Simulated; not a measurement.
**(GaN)6/(NbN)6 rock salt (001) superlattice on NbN (GaN and NbN started in this type, which need not be the stable form)**

A (001) superlattice of 6 layers of GaN and 6 of NbN (both started in the rock salt type), in-plane lattice that of NbN; the cell holds Ga6N12Nb6. The atoms and the period were relaxed with the in-plane lattice fixed; symmetry let the atoms move only along the normal, so in-plane distortions were not tried. The NbN part left the ideal rock salt structure: its Nb planes pair up, with alternating short and long spacings.

These are PBE (plane waves to 420 eV, PAW) values and carry that method's errors. Scalar-relativistic, without spin–orbit coupling; the runs are not spin-polarised. Its k-point mesh 12×12×2, Fermi–Dirac width 0.05 eV.

- period: 26.01 Å
- in-plane lattice vector: 3.128 Å
- strain of bulk GaN held on this lattice, in plane and along the normal: +3.65 %, then -3.26 %

```
CELL_PARAMETERS angstrom
      3.12838     0.00000     0.00000
      0.00000     3.12838     0.00000
      0.00000     0.00000    26.00801
ATOMIC_POSITIONS crystal
  Ga 0.00000 0.00000 0.00388
  N  0.50000 0.50000 0.00114
  Ga 0.50000 0.50000 0.08230
  N  0.00000 0.00000 0.08208
  Ga 0.00000 0.00000 0.16213
  N  0.50000 0.50000 0.16158
  Ga 0.50000 0.50000 0.24134
  N  0.00000 0.00000 0.24189
  Ga 0.00000 0.00000 0.32117
  N  0.50000 0.50000 0.32139
  Ga 0.50000 0.50000 0.39959
  N  0.00000 0.00000 0.40233
  Nb 0.00000 0.00000 0.49032
  N  0.50000 0.50000 0.48082
  Nb 0.50000 0.50000 0.56766
  N  0.00000 0.00000 0.57673
  Nb 0.00000 0.00000 0.66300
  N  0.50000 0.50000 0.65436
  Nb 0.50000 0.50000 0.74047
  N  0.00000 0.00000 0.74911
  Nb 0.00000 0.00000 0.83581
  N  0.50000 0.50000 0.82674
  Nb 0.50000 0.50000 0.91315
  N  0.00000 0.00000 0.92265
```
